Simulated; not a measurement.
Start from NbN in the rock salt structure (space group Fm-3m, No. 225; a = 4.412 Å; relaxed with 0.1 eV smearing). Axes: x, y, z lie along the cube axes.

Method: r2SCAN, PAW, 500 eV (scalar-relativistic without spin-orbit coupling).

It is then changed as follows: the cell is stretched by 1.13 % along y with no lateral relaxation, atoms relaxed at fixed cell.

Problem. Predict the stress tensor and what it implies for the stiffness.

Solution. Stress of the strained cell less that of the base (GPa, compression positive):
```
   -1.6     0.0     0.0
    0.0    -7.2     0.0
    0.0     0.0    -1.6
```

With tension positive, σ_ii/ε with ε = 0.0113 gives relaxed-ion elastic constants: C22 ≈ 640 GPa, C12 ≈ 140 GPa and C23 ≈ 140 GPa.

Relaxations keep the symmetry of their start, so a distortion to a lower symmetry or another phase is not found.
